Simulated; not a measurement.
Structure of molten Si₂₄O₄₈Au (periodic cell): The frame is taken from the liquid, at a set temperature of 3500 K (mean kinetic temperature of the stretch 3439 K), run with the CHGNet potential and a short-range wall. O atoms were pushed apart under 1.9 Å during the dynamics, to hinder bonds among them. The volume is set by the preparation, not predicted. It is a model cell: composition and starting density were chosen by hand, and all elements were melted together. Levels lie close to the Fermi energy in this frame, and no moments were tried. The stretch lasted under a few ps.

```yaml
crystal:
  lattice:
    - [10.33974, 0.00000, 0.00000]
    - [0.00000, 10.33974, 0.00000]
    - [0.00000, 0.00000, 10.33974]
  atoms:
    - { symbol: Si, position: [0.35054, 0.26176, 0.20762] }
    - { symbol: Si, position: [0.15613, 0.82766, 0.22015] }
    - { symbol: Si, position: [0.31726, 0.34250, 0.92884] }
    - { symbol: Si, position: [0.19863, 0.12861, 0.84493] }
    - { symbol: Si, position: [0.99105, 0.05973, 0.96195] }
    - { symbol: Si, position: [0.26887, 0.99375, 0.39290] }
    - { symbol: Si, position: [0.36100, 0.82151, 0.05269] }
    - { symbol: Si, position: [0.98492, 0.78819, 0.78250] }
    - { symbol: Si, position: [0.57807, 0.06946, 0.03459] }
    - { symbol: Si, position: [0.05441, 0.03750, 0.60914] }
    - { symbol: Si, position: [0.58543, 0.53900, 0.48403] }
    - { symbol: Si, position: [0.39543, 0.66881, 0.31993] }
    - { symbol: Si, position: [0.23497, 0.64300, 0.87290] }
    - { symbol: Si, position: [0.71198, 0.47573, 0.24578] }
    - { symbol: Si, position: [0.97635, 0.60673, 0.27731] }
    - { symbol: Si, position: [0.43500, 0.04259, 0.72398] }
    - { symbol: Si, position: [0.35809, 0.50681, 0.58304] }
    - { symbol: Si, position: [0.85467, 0.55297, 0.55184] }
    - { symbol: Si, position: [0.20115, 0.41740, 0.40238] }
    - { symbol: Si, position: [0.68483, 0.63569, 0.79538] }
    - { symbol: Si, position: [0.60354, 0.10244, 0.52089] }
    - { symbol: Si, position: [0.52783, 0.82381, 0.57538] }
    - { symbol: Si, position: [0.60687, 0.45597, 0.94011] }
    - { symbol: Si, position: [0.64336, 0.21462, 0.24532] }
    - { symbol: O, position: [0.19190, 0.02103, 0.52224] }
    - { symbol: O, position: [0.58917, 0.59395, 0.31200] }
    - { symbol: O, position: [0.31457, 0.03538, 0.84296] }
    - { symbol: O, position: [0.23844, 0.38378, 0.54475] }
    - { symbol: O, position: [0.95948, 0.91883, 0.94802] }
    - { symbol: O, position: [0.80889, 0.71913, 0.80452] }
    - { symbol: O, position: [0.47690, 0.10432, 0.59494] }
    - { symbol: O, position: [0.69450, 0.20085, 0.57697] }
    - { symbol: O, position: [0.24277, 0.49288, 0.97991] }
    - { symbol: O, position: [0.28794, 0.38821, 0.24745] }
    - { symbol: O, position: [0.63403, 0.72994, 0.64843] }
    - { symbol: O, position: [0.49489, 0.27087, 0.20284] }
    - { symbol: O, position: [0.19791, 0.84245, 0.06825] }
    - { symbol: O, position: [0.08275, 0.09868, 0.73863] }
    - { symbol: O, position: [0.31813, 0.25024, 0.05118] }
    - { symbol: O, position: [0.66890, 0.43811, 0.09182] }
    - { symbol: O, position: [0.85298, 0.54029, 0.21901] }
    - { symbol: O, position: [0.90683, 0.64968, 0.43897] }
    - { symbol: O, position: [0.61697, 0.93101, 0.51565] }
    - { symbol: O, position: [0.42066, 0.69382, 0.16256] }
    - { symbol: O, position: [0.34311, 0.11184, 0.29472] }
    - { symbol: O, position: [0.39186, 0.88492, 0.36597] }
    - { symbol: O, position: [0.13490, 0.96953, 0.29613] }
    - { symbol: O, position: [0.05161, 0.87800, 0.67762] }
    - { symbol: O, position: [0.86046, 0.14959, 0.93620] }
    - { symbol: O, position: [0.52986, 0.08756, 0.85473] }
    - { symbol: O, position: [0.41284, 0.89400, 0.66357] }
    - { symbol: O, position: [0.31111, 0.56041, 0.40770] }
    - { symbol: O, position: [0.68261, 0.16023, 0.08374] }
    - { symbol: O, position: [0.30798, 0.55914, 0.72300] }
    - { symbol: O, position: [0.59012, 0.12045, 0.35713] }
    - { symbol: O, position: [0.48004, 0.70249, 0.49550] }
    - { symbol: O, position: [0.43552, 0.95476, 0.10530] }
    - { symbol: O, position: [0.72871, 0.57796, 0.48932] }
    - { symbol: O, position: [0.58739, 0.62489, 0.91504] }
    - { symbol: O, position: [0.72967, 0.34429, 0.35169] }
    - { symbol: O, position: [0.04696, 0.70689, 0.19579] }
    - { symbol: O, position: [0.72001, 0.46219, 0.82342] }
    - { symbol: O, position: [0.06857, 0.46504, 0.32231] }
    - { symbol: O, position: [0.21339, 0.31914, 0.82524] }
    - { symbol: O, position: [0.34323, 0.73319, 0.92114] }
    - { symbol: O, position: [0.88107, 0.47404, 0.67938] }
    - { symbol: O, position: [0.11618, 0.12527, 0.00708] }
    - { symbol: O, position: [0.25388, 0.74148, 0.30823] }
    - { symbol: O, position: [0.09849, 0.71408, 0.84763] }
    - { symbol: O, position: [0.94742, 0.12211, 0.51014] }
    - { symbol: O, position: [0.50318, 0.45229, 0.57985] }
    - { symbol: O, position: [0.46605, 0.38815, 0.89566] }
    - { symbol: Au, position: [0.81452, 0.10813, 0.69819] }
```

Method: PBE, scalar-relativistic without spin-orbit coupling (plane waves to 420 eV, PAW). Sampling: the zone centre alone; Fermi-Dirac width 0.1 eV; no spin polarisation, though the count of electrons is odd. One k-point is coarse where levels lie close to the Fermi energy, as here: forces can move by some tenths of an eV/Å on a denser mesh.

Question: What static pressure (without the ions' kinetic part) does the frame have on this sampling and cutoff?

Answer: -0.02 GPa

Question: Which atoms bear the largest forces, and how large is the r.m.s. force component?

Answer: Si9 (8.94 eV/Å along [-0.61, -0.56, -0.56]), Si10 (8.44 eV/Å along [-0.33, -0.18, -0.93]), Si19 (8.19 eV/Å along [-0.01, 0.38, -0.93]), Si21 (8.15 eV/Å along [0.29, -0.61, -0.74]), Si5 (8.15 eV/Å along [-0.88, 0.45, -0.14]), Si18 (8.00 eV/Å along [0.90, -0.17, 0.41]), O36 (7.89 eV/Å along [0.99, 0.14, 0.01]), Si1 (7.89 eV/Å along [-0.36, -0.93, -0.02]). The r.m.s. component is 2.83 eV/Å.
